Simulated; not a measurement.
The parent structure is Mg3Sb2 (space group P-3m1, No. 164; a = 4.567 Å, c = 7.247 Å).

Structures relaxed with r2SCAN (PAW; 500 eV plane waves; no spin-orbit coupling).

Base:

Simulated powder pattern, Co Kα, λ = 1.79026 Å (kinematic, ideal powder, no thermal factors, no anomalous dispersion; the 10 strongest lines at most, above 2 %, up to 2θ = 90°):

```
2θ (°)  I/Imax (%)    hkl
------  ----------  -----
26.16           33  (100)
28.60           27  (002)
29.88          100  (011)
39.15           49  (012)
46.16           51  (110)
51.47           37  (103)
55.21           27  (112)
55.96           18  (201)
75.38           15  (121)
89.53           16  (213)
```

Modification: Na replaces 16.7 % of the Mg, ordered in a cell of 10 atoms (starting symmetry P-3m1) and fully relaxed.

Starting cell:

```
CELL_PARAMETERS angstrom
     -2.31360    -4.00726     0.00000
     -2.31360     4.00726     0.00000
      0.00000     0.00000   -14.68533
ATOMIC_POSITIONS crystal
  Sb 0.66667 0.33333 0.88563
  Sb 0.66667 0.33333 0.38563
  Sb 0.33333 0.66667 0.61437
  Sb 0.33333 0.66667 0.11437
  Mg 0.00000 0.00000 0.00000
  Na 0.00000 0.00000 0.50000
  Mg 0.66667 0.33333 0.68323
  Mg 0.66667 0.33333 0.18323
  Mg 0.33333 0.66667 0.81677
  Mg 0.33333 0.66667 0.31677
```

Where do the lines fall after the change?


Simulated powder pattern, Co Kα, λ = 1.79026 Å (kinematic, ideal powder, no thermal factors, no anomalous dispersion; the 10 strongest lines at most, above 2 %, up to 2θ = 90°):

| 2θ (°) | I/Imax (%) | hkl |
|---|---|---|
| 25.85 | 33 | (100) |
| 27.75 | 27 | (004) |
| 29.41 | 100 | (012) |
| 38.29 | 40 | (014) |
| 45.60 | 50 | (110) |
| 50.12 | 34 | (106) |
| 54.22 | 26 | (114) |
| 55.19 | 18 | (202) |
| 74.30 | 15 | (122) |
| 87.67 | 14 | (216) |

The indices refer to each structure's own conventional cell; one index is shown for lines that coincide.

These are small ordered cells, not random alloys; other orderings at the same x differ. Whether these cells are dynamically stable was not tested. All final runs are without spin polarisation. An odd electron count without spin: NaMg5Sb4.
